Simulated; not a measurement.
Worked example: self-consistent single point of VW (Cmm2, 2 atoms in the cell) in the unnamed code.

Method: PBEsol, default PAW files made with PBE (plane waves; the unnamed code).

```yaml
crystal:
  lattice:
    - [1.55277, -2.23052, 0.00000]
    - [1.55277, 2.23052, 0.00000]
    - [0.00000, 0.00000, 4.29276]
  atoms:
    - { symbol: V, position: [0.00000, 0.00000, 0.01165] }
    - { symbol: W, position: [0.50000, 0.50000, 0.50000] }
```

Reference input (self-consistent single point, DFT, PBEsol, plane waves, default PAW files made with PBE): basis.ecutwfc = 420 eV; kpoints.mp_grid.grid = 13 13 8; hamiltonian.xc = pbesol; hamiltonian.pseudopotentials = {kind: paw} (the program's default PAW files); scf.occupations.method = gaussian; scf.occupations.width = 0.1 eV. This run's input differs from it in these lines:

Unnamed-code input:
```diff
@@ -12,3 +12,3 @@
   mp_grid:
-    grid: [13, 13, 8]
+    grid: [24, 24, 14]
 hamiltonian:
@@ -19,4 +19,3 @@
   occupations:
-    method: gaussian
-    width: 0.1
+    method: tetrahedron
 output:
```

The program printed (abridged):

```
SCF iter   1: F=—  HF=-13141.956934 eV  |F-HF|=—  |Δ(HF+E_count)|=         —  Δρ=1.32e-2  dr2=8.80e-2  ethr=1.77e-3  ⟨swp⟩=5.8  Hψ=93654  notcnv=0
all-band conjugate gradients solve this SCF's bands
preconditioner: auto → none
SCF iter   2: F=—  HF=-13141.955663 eV  |F-HF|=—  |Δ(HF+E_count)|=   1.27e-3  Δρ=1.11e-2  dr2=5.32e-2  ethr=3.26e-4  ⟨swp⟩=2.0  Hψ=37720  notcnv=0  defer=295
SCF iter   3: F=—  HF=-13141.950381 eV  |F-HF|=—  |Δ(HF+E_count)|=   5.28e-3  Δρ=1.73e-3  dr2=5.70e-4  ethr=1.97e-4  ⟨swp⟩=2.0  Hψ=29778  notcnv=0  defer=295
   [... lines left out ...]
SCF iter   7: F=—  HF=-13141.950372 eV  |F-HF|=—  |Δ(HF+E_count)|=   6.78e-7  Δρ=2.76e-5  dr2=2.26e-7  ethr=1.24e-8  ⟨swp⟩=2.0  Hψ=28042  notcnv=0  defer=297
SCF iter   8: F=-13141.950372 eV  HF=-13141.950372 eV  |F-HF|=4.83e-9  |Δ(HF+E_count)|=   2.10e-7  Δρ=5.04e-6  dr2=6.97e-9  ethr=3.70e-10  ⟨swp⟩=4.4  Hψ=68938  notcnv=0
the band table was not solved further: it holds the bands as the self-consistency loop left them (on a frozen-density pass, as that pass's own solve left …
SCF 1 converged in 8 iterations: F = -13141.950372 eV  dr2 = 6.97e-9
Stability not checked (fill_not_monotonic)
Free energy (F): -13141.950372 eV
Internal energy: -13141.950372 eV  (E = F + TS)
E sigma→0 (E₀):  -13141.950372 eV
Entropy (-TS):   0.000000 eV (0.000 meV/atom)
Fermi energy:    19.000494 eV
--- Forces (eV/Å), atoms counted from 1 ---
  atom   1  V      0.00000000     0.00000000    -0.46790137
  atom   2  W     -0.00000000    -0.00000000     0.46792304
--- Stress (GPa, compression-positive) ---
       -8.606435       0.000000       0.000000
        0.000000      -8.611726       0.000000
        0.000000       0.000000      -8.121074
  P = ⅓ Tr σ = -8.4464 GPa (-84.464 kbar)
  The stress holds the Pulay correction. Without it, at fixed plane waves, as pw.x and ABINIT print it: P = -8.5088 GPa
```

The run converged in 8 iterations. Against the reference run the free energy goes up by 1.9 meV/atom (because the reference's holds a Gaussian smearing term, -TS, of -4.7 meV/atom, which is absent here; the energy extrapolated to zero smearing goes slightly down), the pressure stays near -8.45 GPa while the zz stress (positive for compression) goes from -7.81 to -8.12 GPa and the largest force goes from 0.490 to 0.468 eV/Å. The mesh and the occupations change together, and the program warns that in a metal the forces and stress under tetrahedron occupations need not agree with the energy, so these shifts aren't a pure effect of the denser mesh.

The starting cell comes from a database of computed structures (which also holds hypothetical and non-ambient phases and stackings), without a prior relaxation at this level. Its lattice was rescaled by up to half a per cent. One atom was moved a little off its site on purpose. Spin polarisation is off. With a pressure of about -8 GPa the cell is away from its equilibrium volume at this level. The unnamed code's pressure includes its estimate of the finite-basis (Pulay) stress.

Cost on one core of a shared machine: roughly 70 s.
